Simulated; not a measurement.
GaP under load (space group I-4m2), PBEsol with spin-orbit coupling, rigid bands run with an electronic-structure code. Condition of this run: biaxial stress xx = yy = -1 GPa (compression positive) (the target of the relaxation). Band gap 1.32 eV, N_c = 1.29e19 cm⁻³ and N_v = 8.96e18 cm⁻³ at 300 K, conductivity masses along x (a = (0.00, 2.74, 2.70) Å; b = (2.74, 0.00, 2.70) Å; c = (2.74, 2.74, 0.00) Å) of 0.250 mₑ (electrons) and 0.461 mₑ (holes). Take k_BT = 0.02585 eV.

Problem. Find the intrinsic carrier density and the intrinsic Fermi level.

Solution. n_i = √(N_c N_v) exp(−E_g/2k_BT) = 1.08e19 × exp(−25.53) = 8.8e7 cm⁻³. The level lies (k_BT/2) ln(N_v/N_c) = -5 meV from mid-gap (positive towards the conduction band). Each 0.1 eV added to the gap lowers n_i by a factor of 6.9.

Problem. A film of it is 3 nm thick, with its normal along the direction named. Estimate the confinement energies in an infinite well.

Solution. ħ²π²/(2m t²) = 0.376 eV·nm²/(m/mₑ × t²) gives 167 meV for electrons and 90.6 meV for holes, so the gap would widen to about 1.58 eV. Finite barriers and nonparabolic bands lower this, and with several valleys or bands the heaviest mass along the normal sets the lowest level, not this average.

Problem. What built-in voltage has an abrupt junction with N_A = 1e16 and N_D = 1e17 cm⁻³, all dopants ionised?

Solution. V_bi = E_g/e − (k_BT/e) ln(N_c N_v/(N_A N_D)) = 1.32 − 0.02585 × 11.66 = 1.02 V, for the computed gap.

Rigid bands with the computed gap, which PBEsol puts well below the real one: real GaP has a far lower intrinsic density and a higher built-in voltage. Masses take one relaxation time for all states.
